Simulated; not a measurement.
Structure of amorphous Hf18O39B2 (periodic cell):

```yaml
crystal:
  lattice:
    - [8.88497, 0.05030, -0.28064]
    - [0.05030, 9.15039, -0.40992]
    - [-0.28064, -0.40992, 9.38346]
  atoms:
    - { symbol: Hf, position: [0.30036, 0.33003, 0.84077] }
    - { symbol: Hf, position: [0.89324, 0.47894, 0.25925] }
    - { symbol: Hf, position: [0.25531, 0.42354, 0.25350] }
    - { symbol: Hf, position: [0.67194, 0.23151, 0.08112] }
    - { symbol: Hf, position: [0.96666, 0.35196, 0.57450] }
    - { symbol: Hf, position: [0.75191, 0.66211, 0.63605] }
    - { symbol: Hf, position: [0.59918, 0.65005, 0.25650] }
    - { symbol: Hf, position: [0.02103, 0.18338, 0.96612] }
    - { symbol: Hf, position: [0.46378, 0.86148, 0.54411] }
    - { symbol: Hf, position: [0.65395, 0.86938, 0.93314] }
    - { symbol: Hf, position: [0.65717, 0.26370, 0.73180] }
    - { symbol: Hf, position: [0.05853, 0.73624, 0.48185] }
    - { symbol: Hf, position: [0.14374, 0.11044, 0.36931] }
    - { symbol: Hf, position: [0.31678, 0.70837, 0.01109] }
    - { symbol: Hf, position: [0.00914, 0.87219, 0.12544] }
    - { symbol: Hf, position: [0.76549, 0.04033, 0.46021] }
    - { symbol: Hf, position: [0.99758, 0.55966, 0.85749] }
    - { symbol: Hf, position: [0.45110, 0.02617, 0.23245] }
    - { symbol: O, position: [0.25090, 0.54564, 0.85449] }
    - { symbol: O, position: [0.06596, 0.95287, 0.91725] }
    - { symbol: O, position: [0.60798, 0.05360, 0.61233] }
    - { symbol: O, position: [0.46005, 0.36419, 0.67261] }
    - { symbol: O, position: [0.34259, 0.02116, 0.43505] }
    - { symbol: O, position: [0.57398, 0.66220, 0.47703] }
    - { symbol: O, position: [0.01999, 0.60431, 0.65765] }
    - { symbol: O, position: [0.82664, 0.71925, 0.85840] }
    - { symbol: O, position: [0.78446, 0.45832, 0.74055] }
    - { symbol: O, position: [0.21499, 0.31384, 0.60904] }
    - { symbol: O, position: [0.75997, 0.25515, 0.54503] }
    - { symbol: O, position: [0.31440, 0.86032, 0.86172] }
    - { symbol: O, position: [0.05790, 0.09760, 0.16218] }
    - { symbol: O, position: [0.05590, 0.33075, 0.35955] }
    - { symbol: O, position: [0.81113, 0.95166, 0.07403] }
    - { symbol: O, position: [0.23443, 0.11419, 0.84358] }
    - { symbol: O, position: [0.53206, 0.04513, 0.03125] }
    - { symbol: O, position: [0.03508, 0.90315, 0.34298] }
    - { symbol: O, position: [0.98822, 0.12176, 0.52037] }
    - { symbol: O, position: [0.78257, 0.15758, 0.88399] }
    - { symbol: O, position: [0.25708, 0.78697, 0.55892] }
    - { symbol: O, position: [0.88662, 0.33083, 0.08455] }
    - { symbol: O, position: [0.38243, 0.58015, 0.18255] }
    - { symbol: O, position: [0.03110, 0.33447, 0.80037] }
    - { symbol: O, position: [0.08525, 0.67475, 0.03758] }
    - { symbol: O, position: [0.82071, 0.68122, 0.21787] }
    - { symbol: O, position: [0.84269, 0.51513, 0.46447] }
    - { symbol: O, position: [0.35585, 0.44762, 0.45060] }
    - { symbol: O, position: [0.65905, 0.43409, 0.21275] }
    - { symbol: O, position: [0.18838, 0.34311, 0.03960] }
    - { symbol: O, position: [0.85226, 0.83377, 0.54866] }
    - { symbol: O, position: [0.33054, 0.21190, 0.25641] }
    - { symbol: O, position: [0.58532, 0.80153, 0.72477] }
    - { symbol: O, position: [0.52259, 0.31112, 0.92776] }
    - { symbol: O, position: [0.27839, 0.88566, 0.15365] }
    - { symbol: O, position: [0.67020, 0.13465, 0.27958] }
    - { symbol: O, position: [0.09874, 0.59323, 0.31311] }
    - { symbol: O, position: [0.55157, 0.73502, 0.04991] }
    - { symbol: O, position: [0.58244, 0.88275, 0.35033] }
    - { symbol: B, position: [0.21181, 0.97000, 0.87123] }
    - { symbol: B, position: [0.34483, 0.37784, 0.56689] }
```

Methods: PBE, scalar-relativistic without spin-orbit coupling; r2SCAN, scalar-relativistic without spin-orbit coupling; HSE06, scalar-relativistic without spin-orbit coupling. Neutral PBE cell, which sets geometry, pressure and energy: sampling: a 2×2×2 Γ-centred mesh; Fermi-Dirac width 0.02 eV; no spin polarisation. Exact exchange is cut at the faces of this 9 Å cell, which leaves hybrid gaps a finite-size error.

A CHGNet melt-quench gave the starting glass, which DFT then relaxed. O atoms were pushed apart under 1.9 Å during the dynamics, to hinder bonds among them. The hot cell started wider than the set density and was brought back towards it in steps. It is the lowest in DFT energy of 2 quenches. It is a model cell: composition and starting density were chosen by hand, and all elements were melted together. No dispersion term was used. Its density started from a set value of 8.42 and ended at 8.42 g/cm³. The simulated quench (nominally 450 K/ps over its main leg) is rapid and tends to freeze in more defects than a deposited or slowly cooled glass has. One small periodic cell is one sample of the glass; other quenches scatter about these values. The volume was held where the preparation left it and the shape relaxed.

Give the pressure, the energy against reference phases and the spacing of the highest filled and lowest empty levels.


```yaml
Pressure on a 2×2×2 Γ-centred mesh: 1.44 GPa
Largest force and stress component on that mesh (the relaxation ran on the zone centre alone): 0.10 eV/Å and 1.5 GPa
Energy relative to HfO2 (P2_1/c) + B2O3 (P3_121) (lowest mix at this level among the phases computed, not always the ambient ones): 0.186 eV/atom
Level gap on a 2×2×2 Γ-centred mesh (PBE): 3.80 eV
Level gap at the zone centre (PBE): 3.87 eV
Level gap at the zone centre (r2SCAN): 4.36 eV
Level gap at the zone centre (HSE06): 5.48 eV
Distance between the nearest levels spread over more than a fifth of the atoms or a third of the atoms of their main element (six at least) (PBE, zone centre): 4.11 eV
```

At PBE and the zone centre, how localised are the states just below and above the Fermi level (participation number: the atoms over which a state spreads)?

The highest filled state is spread over 6.0 atoms' worth, largest on O50, with weights by element (charge in smoothed Voronoi cells) O 0.96, Hf 0.04, B 0.00. The lowest empty state is spread over 17.6 atoms' worth, largest on Hf2, with weights by element (charge in smoothed Voronoi cells) Hf 0.57, O 0.43, B 0.01.

At PBE the levels at the filled edge of the gap are localised (band-tail or defect states).

Neighbours within Hf-Hf 3.34 Å, Hf-O 2.56 Å, Hf-B 2.60 Å, O-O 1.58 Å, O-B 1.80 Å, B-B 1.97 Å count as bonded. Two cations that share two anions don't count as bonded, nor two that share one unless they lie closer than Hf-Hf 3.25 Å, Hf-B 2.53 Å, B-B 1.80 Å.

Added carriers, by PBE, scalar-relativistic without spin-orbit coupling run with an electronic-structure code on the zone centre alone. Charged cells keep the cell fixed and stand in a uniform background, with no image correction, at a width of 0.01 eV; where the count is odd the moment is locked at 1 μB, unless the neutral cell bore moments. Each starts from the undistorted neutral geometry alone. PBE's self-interaction favours spread-out carriers, so it can miss traps that a hybrid finds.

What happens at PBE when the cell takes an extra electron and the atoms relax?

Relaxation lowers the charged cell by 0.32 eV. The largest moves are O55 0.18 Å, Hf2 0.15 Å, O48 0.14 Å, Hf3 0.13 Å. The level that holds the added charge spreads over 8.3 atoms' worth, most on Hf2 (weight 0.24): a partly localised carrier. Bonds formed: Hf15-O44. Made neutral again at that geometry, the cell lies +0.55 eV from the neutral start.

What happens at PBE when the cell takes a hole and the atoms relax?

Relaxation lowers the charged cell by 0.20 eV. The largest moves are O39 0.19 Å, O48 0.18 Å, O46 0.16 Å, O23 0.14 Å. The level that was emptied spreads over 4.5 atoms' worth, most on O50 (weight 0.35): a localised (trapped) carrier, which neighbours of that atom can share. No bond crosses its cut-off with a change of over 0.15 Å (metal-metal contacts aside). Made neutral again at that geometry, the cell lies +0.54 eV from the neutral start.
